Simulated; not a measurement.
## C: As on a C site, symmetric start

Start from an 8-atom supercell of C in the graphite type structure (space group P6_3/mmc, No. 194; a = 2.455 Å, c = 6.671 Å; layered, stacked along the Cartesian z axis) at its relaxed geometry.

The change: one C atom is replaced by As, atoms relaxed at fixed cell.

Method: r2SCAN+rVV10 (plane waves to 500 eV, PAW, no spin-orbit coupling). Settings: 6×10×4 k-points, 0.05 eV Fermi–Dirac smearing.

```tsv
quantity	base	changed	shift
pressure	0.0 GPa	81.6 GPa	+81.6 GPa
energy gained by relaxation	–	5.58 eV	–
```

Final structure:

```
CELL_PARAMETERS angstrom
      3.68303    -2.12640     0.00000
      1.22768     2.12640     0.00000
      0.00000     0.00000     6.67065
ATOMIC_POSITIONS crystal
  As 0.32867 0.00000 0.25000
  C  0.80918 0.50000 0.25000
  C  0.68202 0.00000 0.75000
  C  0.18127 0.50000 0.75000
  C  0.10329 0.50000 0.25000
  C  0.69880 0.00000 0.25000
  C  0.84837 0.50000 0.75000
  C  0.34840 0.00000 0.75000
```

In so small a cell the defect repeats every few ångströms: this is an ordered compound, not a dilute defect. A case with no gap was solved on a k-mesh chosen for an insulator, which is coarse for it. The defect started on the symmetric site and kept its symmetry, so it may sit on a saddle: As was held in the flat carbon layer, with As–C bonds of only 1.56 to 1.57 Å, and could not buckle out of it. The pressure and the energy gained belong to this flat structure. Whole layers also slid over each other during the relaxation, so the final stacking is not that of graphite. The final runs are not spin-polarised. The defect cell is not spin-polarised.

The program is a quantum-chemistry and plane-wave code.
